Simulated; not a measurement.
Band offsets of InAs less GaAs at a (001) junction, both in the zinc blende type on the lattice of InAs strained by -2 %, plain interfaces, from a 6/6 superlattice relaxed at PBE. Every level ran on that geometry; hybrids on coarser meshes.

Methods: PBE (plane waves to 420 eV, PAW); HSE06 (plane waves to 420 eV, PAW); HSE06 with spin-orbit coupling (plane waves to 420 eV, PAW). Geometries and values that name no level are of the first. Values not marked SOC have no spin–orbit coupling; PBE gaps are too small against experiment. Its k-point mesh 7×7×1, Fermi–Dirac width 0.01 eV. HSE06 ran on meshes of its own (5×5×4, 5×5×3, 4×4×1, 4×4×3); its edges and gaps are taken over the mesh and over extra points off it, mostly where PBE has its edges.

```json
[
 {"level": "HSE06", "valence offset (eV)": "-0.16", "conduction offset (eV)": "-0.09", "alignment": "–"},
 {"level": "HSE06+SOC", "valence offset (eV)": "-0.08", "conduction offset (eV)": "-0.08", "alignment": "type III"}
]
```

**Question.** Why is there no PBE row?

**Answer.** PBE closes the gap, or all but closes it, in a layer or in the superlattice, so band counts don't tell its edges and its line-up can't be trusted.
